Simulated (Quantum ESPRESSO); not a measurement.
Quantum ESPRESSO is run on KNbO3 (Pm-3m, 5 atoms in the cell), and the run fails. The aim is a self-consistent single point with DFT, PBE, plane waves, PseudoDojo standard norm-conserving (PBE) pseudopotentials.

Cell that was meant: a = 4.0731 Å, b = 4.0731 Å, c = 4.0731 Å, α = 90.00°, β = 90.00°, γ = 90.00°.

Part of the input:

```fortran
  occupations = 'smearing'
  smearing = 'gaussian'
  degauss = 0.000734986
  nbnd = 18
/
&electrons
  conv_thr = 1.0e-11
```

Output (repeated stretches shortened):

```
 %%%%%%%%%%%%%%%%%%%%%%%%%%%%%%%%%%%%%%%%%%%%%%%%%%%%%%%%%%%%%%%%%%%%%%%%%%%%%%
     Error in routine setup (1):
     too few bands
 %%%%%%%%%%%%%%%%%%%%%%%%%%%%%%%%%%%%%%%%%%%%%%%%%%%%%%%%%%%%%%%%%%%%%%%%%%%%%%

     stopping ...
```

**Question.** Read the log: what does the program object to, and what is the fix?

**Answer.** The fault is too few bands; here the program stops on it instead of giving results. To fix it, raise the band count or leave it to the default. The program stopped before any SCF iteration.

An input that runs soundly differs in these lines (not the only fix; some lines may just follow from the change or write a value another way):
```diff
-  nbnd = 18
```

With that input, the run converged in 14 iterations: free energy E − TS -3868.7867 eV; pressure -5.87 GPa (DFT, PBE, plane waves, PseudoDojo standard norm-conserving (PBE) pseudopotentials).

On the sound input: the starting cell comes from a database of computed structures (which also holds hypothetical and non-ambient phases and stackings), without a prior relaxation at this level. Its lattice was rescaled by a random factor within 2.5 % of one. Spin polarisation is off. With a pressure of about -6 GPa the cell is away from its equilibrium volume at this level.
